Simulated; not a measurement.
The reference is SiS₂ (space group Ibam, No. 72; made of chains).

```
CELL_PARAMETERS angstrom
     -3.00927     4.69776     2.77242
      3.00927    -4.69776     2.77242
      3.00927     4.69776    -2.77242
ATOMIC_POSITIONS crystal
  S  0.87944 0.80541 0.68485
  S  0.37944 0.69459 0.07403
  S  0.62056 0.30541 0.92597
  S  0.12056 0.19459 0.31515
  Si 0.75000 0.75000 0.00000
  Si 0.25000 0.25000 0.00000
```

The values are results of PBEsol (PAW; 420 eV plane waves; no SOC), not measurements.

For the base:

The band gap is 2.80 eV and the gap character is indirect, Σ₀–Γ (11 % along) → G₀–X (50 % along). The smallest direct gap is 2.94 eV.

Perturbation: full substitution S → P; the structure is relaxed again.

Task: Predict the new band gap, gap character and smallest direct gap.

Result: The band gap drops by 2.52 eV, from 2.80 eV to 0.28 eV; the gap character goes from indirect, Σ₀–Γ (11 % along) → G₀–X (50 % along) to indirect, Σ₀–Γ (58 % along) → Γ; the smallest direct gap shrinks by 1.84 eV to 1.10 eV.

Stability against distortions was not tested. As relaxed here, SiP2 is a hypothetical phase, not in the database extracts checked. SiP2 changed shape or symmetry markedly on relaxing and may have left the parent's structure type. No dispersion term is included in the PBEsol runs. A zero or small gap of SiP2 can be the functional's error rather than a property of the material.
